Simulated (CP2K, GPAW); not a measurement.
A CP2K input for a self-consistent single point of AgGaS2 (P1, 8 atoms in the cell) (DFT PBE, GPW, DZVP-MOLOPT-SR-GTH basis, GTH-PBE potentials (GTH_POTENTIALS)):

```
&GLOBAL
  PROJECT aggas2
  RUN_TYPE ENERGY_FORCE
  PRINT_LEVEL MEDIUM
&END GLOBAL
&FORCE_EVAL
  METHOD Quickstep
  STRESS_TENSOR ANALYTICAL
  &DFT
    BASIS_SET_FILE_NAME BASIS_MOLOPT
    POTENTIAL_FILE_NAME GTH_POTENTIALS
    &QS
      METHOD GPW
      EPS_DEFAULT 1E-10
    &END QS
    &MGRID
      CUTOFF 600
      REL_CUTOFF 40
      NGRIDS 5
    &END MGRID
    &SCF
      SCF_GUESS ATOMIC
      EPS_SCF 1E-6
      MAX_SCF 100
      ADDED_MOS 12
      &DIAGONALIZATION
        ALGORITHM STANDARD
      &END DIAGONALIZATION
      &MIXING
        METHOD BROYDEN_MIXING
        ALPHA 0.3
        NBUFFER 12
      &END MIXING
      &SMEAR ON
        METHOD FERMI_DIRAC
        ELECTRONIC_TEMPERATURE [K] 232.09
      &END SMEAR
    &END SCF
    &KPOINTS
      SCHEME MONKHORST-PACK 4 4 4
      GAMMA_CENTERED T
    &END KPOINTS
    &XC
      &XC_FUNCTIONAL PBE
      &END XC_FUNCTIONAL
    &END XC
    &PRINT
      &MO
        EIGENVALUES T
        OCCUPATION_NUMBERS T
        NDIGITS 8
        FILENAME mo
        &EACH
          QS_SCF 0
        &END EACH
        ADD_LAST NUMERIC
      &END MO
      &MULLIKEN ON
      &END MULLIKEN
    &END PRINT
  &END DFT
  &SUBSYS
    &CELL
      A 6.71102600 0.00000000 0.00000000
      B 1.54635400 6.53044100 0.00000000
      C -4.12869000 -3.26522100 4.16294700
      PERIODIC XYZ
    &END CELL
    &COORD
      Ga       4.13628131     3.29943348     0.02330418
      Ga       0.77004668     3.28071046     2.04106794
      Ag       0.02560843     0.03256078     0.01298839
      Ag       3.34764846    -0.01942505     2.06894719
      S        5.20951873     3.97152338     1.89531067
      S        1.86750684     3.88358793     0.19939684
      S        0.92730331     0.94030160     2.24444039
      S        0.23084883    -2.32781536     4.00338957
    &END COORD
    &KIND Ga
      BASIS_SET DZVP-MOLOPT-SR-GTH-q13
      POTENTIAL GTH-PBE-q13
    &END KIND
    &KIND Ag
      BASIS_SET DZVP-MOLOPT-SR-GTH-q11
      POTENTIAL GTH-PBE-q11
    &END KIND
    &KIND S
      BASIS_SET DZVP-MOLOPT-SR-GTH-q6
      POTENTIAL GTH-PBE-q6
    &END KIND
  &END SUBSYS
  &PRINT
    &FORCES ON
    &END FORCES
    &STRESS_TENSOR ON
    &END STRESS_TENSOR
  &END PRINT
&END FORCE_EVAL
```

Task: Write the same calculation as an input for GPAW.

Result: One input that does it (others would too):

```python
from ase import Atoms
from ase.units import GPa
from gpaw import GPAW, PW, FermiDirac

atoms = Atoms(['Ga', 'Ga', 'Ag', 'Ag', 'S', 'S', 'S', 'S'],
              cell=[[-2.943648, 2.943648, 5.263815],
                    [2.943648, -2.943648, 5.263815],
                    [2.943648, 2.943648, -5.263815]],
              scaled_positions=[[0.502723, 0.508038, 0.005598],
                                [0.244134, 0.747519, 0.490294],
                                [0.004227, 0.006546, 0.003120],
                                [0.748009, 0.245521, 0.496991],
                                [0.863772, 0.835796, 0.455281],
                                [0.165195, 0.618639, 0.047898],
                                [0.374572, 0.413561, 0.539147],
                                [0.597369, 0.124380, 0.961672]],
              pbc=True)

calc = GPAW(mode=PW(600),
            xc='PBE',
            kpts={'size': (4, 4, 4), 'gamma': True},
            occupations=FermiDirac(0.02),
            nbands=-6,
            convergence={'forces': 0.001, 'bands': -4},
            symmetry={'symmorphic': False, 'tolerance': 0.0005},
            maxiter=120)

atoms.calc = calc

energy = atoms.get_potential_energy()
print('Energy (eV):', round(energy, 6))
forces = atoms.get_forces()
print('Forces (eV/Ang):')
print(forces.round(5))
stress = atoms.get_stress()
print('Stress (GPa, Voigt):', (stress / GPa).round(4))
```

Basis, cutoffs, solver keys and any potentials are the target program's own. This input uses DFT PBE, plane waves, GPAW PAW datasets PBE (gpaw-data 1.0.1).

The starting cell has typed, rounded lattice constants, without a prior relaxation at this level. Its lattice was rescaled by a random factor within 2.5 % of one. For this run, on top of that: atoms moved at random.
